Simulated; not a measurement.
## Response to strain in KBr

Base system: KBr in the rock salt structure (space group Fm-3m, No. 225; a = 6.705 Å). Axes: x, y, z lie along the cube axes.

Strains are applied to the cell and any free atomic positions relax.

Computed with PBE (PAW; 420 eV plane waves; without spin-orbit coupling).

Notes on the quantities. energy relative to the base: free energy F; pressure: mean of the normal stresses, compression positive.

```
change                          shortest interatomic distance  band gap  energy relative to the base   pressure
------------------------------  -----------------------------  --------  ---------------------------  ---------
base                                                  3.353 Å   4.31 eV                   0 meV/atom   0.00 GPa
uniaxial strain ε_zz = −3.00 %                        3.252 Å   4.38 eV                +3.7 meV/atom   0.48 GPa
uniaxial strain ε_zz = −2.50 %                        3.269 Å   4.37 eV                +2.5 meV/atom   0.39 GPa
uniaxial strain ε_zz = −1.00 %                        3.319 Å   4.33 eV                +0.4 meV/atom   0.14 GPa
uniaxial strain ε_zz = −0.50 %                        3.336 Å   4.32 eV                +0.1 meV/atom   0.07 GPa
uniaxial strain ε_zz = +1.00 %                        3.353 Å   4.28 eV                +0.3 meV/atom  -0.13 GPa
uniaxial strain ε_zz = +1.50 %                        3.353 Å   4.27 eV                +0.7 meV/atom  -0.18 GPa
uniaxial strain ε_zz = +2.00 %                        3.353 Å   4.26 eV                +1.3 meV/atom  -0.24 GPa
uniaxial strain ε_zz = +2.50 %                        3.353 Å   4.25 eV                +2.0 meV/atom  -0.29 GPa
uniaxial strain ε_zz = +3.00 %                        3.353 Å   4.24 eV                +2.8 meV/atom  -0.34 GPa
```

No phonon test of stability was made.
